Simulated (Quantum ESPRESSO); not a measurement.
**Several settings converged on CdTe (F-43m, 2 atoms in the cell)**

```xyz
2
Lattice="0.0000 3.2497 3.2497 3.2497 0.0000 3.2497 3.2497 3.2497 0.0000" Properties=species:S:1:pos:R:3 pbc="T T T"
Cd     0.0000     0.0000     0.0000
Te     1.6249     1.6249     1.6249
```

Base method: PBE, SSSP 1.1.2 efficiency (PBE) pseudopotentials (plane waves; Quantum ESPRESSO).

Base settings: ecutwfc = 45 Ry; ecutrho = 360 Ry; occupations = smearing; smearing = fd; degauss = 0.0036749 Ry; potentials = {Cd: Cd.pbe-dn-rrkjus_psl.0.3.1.UPF, Te: Te_pbe_v1.uspp.F.UPF}; K_POINTS = automatic 3 3 3 0 0 0; conv_thr = 1e-10 Ry; mixing_beta = 0.4.

Core times come from one kind of shared machine, to one figure; runs under 30 s give none.

**Zone-centre phonons against the cutoff**

In this ladder: occupations = fixed; smearing = default; degauss = default; nbnd = 11; ph.x.tr2_ph = 1e-14; ph.x.fildyn = dyn.G; ph.x.epsil = true; dynmat.x.fildyn = dyn.G; dynmat.x.asr = simple. Moved along: ecutrho.

The mesh stays at the base's, so the ladder's end is converged at best in this setting alone.

Frequencies are those of the unrelaxed cell, without the LO-TO term of polar crystals.

The Γ-centred mesh (3 3 3 0 0 0) is far too coarse for the dielectric constant and the Born charges. Even at the highest cutoff it gives 43.635 and 4.472 e, against 8.727 and 2.193 e on the densest shifted mesh in the last table. This ladder shows only how the values move with the cutoff on that mesh, not what they are for CdTe.

Only quantities that move along the ladder and can be compared are tabulated.

```tsv
ecutwfc	highest zone-centre frequency (cm⁻¹)	largest Born charge (mean of the diagonal) (e)	mean ε∞
22 Ry	143.6	5.428	40.937
27 Ry	148.4	4.867	42.777
31 Ry	147.4	4.608	43.262
45 Ry	146.7	4.476	43.660
68 Ry	146.5	4.472	43.635
```

Coarsest ecutwfc that holds the mean ε∞ within 0.5 of the last step, with all finer ones: 31 Ry; the step before is off by 0.86.

Coarsest ecutwfc that holds the largest Born charge (mean of the diagonal) within 0.05 e of the last step, with all finer ones: 45 Ry; the step before is off by 0.14 e.

**Zone-centre phonons against the SCF threshold**

In this ladder: occupations = fixed; smearing = default; degauss = default; nbnd = 11; ph.x.tr2_ph = 1e-14; ph.x.fildyn = dyn.G; ph.x.epsil = true; dynmat.x.fildyn = dyn.G; dynmat.x.asr = simple.

The mesh stays at the base's, so the ladder's end is converged at best in this setting alone.

Only quantities that move along the ladder and can be compared are tabulated.

```csv
conv_thr,largest Born charge (mean of the diagonal) (e),mean ε∞,core time / last (rough)
7.3e-05 Ry,4.522,45.026,1
7.3e-07 Ry,4.468,43.430,0.6
7.3e-09 Ry,4.476,43.674,0.9
7.3e-13 Ry,4.476,43.659,1
```

Both quantities are again far too large because of the coarse Γ-centred mesh, which no tighter conv_thr mends.

Coarsest conv_thr that holds the largest Born charge (mean of the diagonal) within 0.02 e of the last step, with all finer ones: 7.3e-07 Ry; the step before is off by 0.047 e.

Coarsest conv_thr that holds the mean ε∞ within 0.1 of the last step, with all finer ones: 7.3e-09 Ry; the step before is off by 0.23.

**The dielectric constant against shifted meshes**

In this ladder: occupations = fixed; smearing = default; degauss = default; nbnd = 11; ph.x.tr2_ph = 1e-14; ph.x.trans = false; ph.x.epsil = true; ph.x.zeu = true.

Only quantities that move along the ladder and can be compared are tabulated.

```csv
K_POINTS,largest Born charge (mean of the diagonal) (e),mean ε∞,core time / last (rough)
automatic 3 3 3 1 1 1,2.308,9.410,0.08
automatic 5 5 5 1 1 1,2.199,8.727,0.2
automatic 7 7 7 1 1 1,2.193,8.703,0.3
automatic 10 10 10 1 1 1,2.193,8.727,1
```

Coarsest K_POINTS that holds the mean ε∞ within 0.2 of the last step, with all finer ones: automatic 5 5 5 1 1 1, at about 0.2 of the last step's time; the step before is off by 0.68.

Coarsest K_POINTS that holds the largest Born charge (mean of the diagonal) within 0.02 e of the last step, with all finer ones: automatic 5 5 5 1 1 1, at about 0.2 of the last step's time; the step before is off by 0.11 e.

On the base run: the starting cell has typed, rounded lattice constants, without a prior relaxation at this level. Its lattice was rescaled by up to half a per cent.
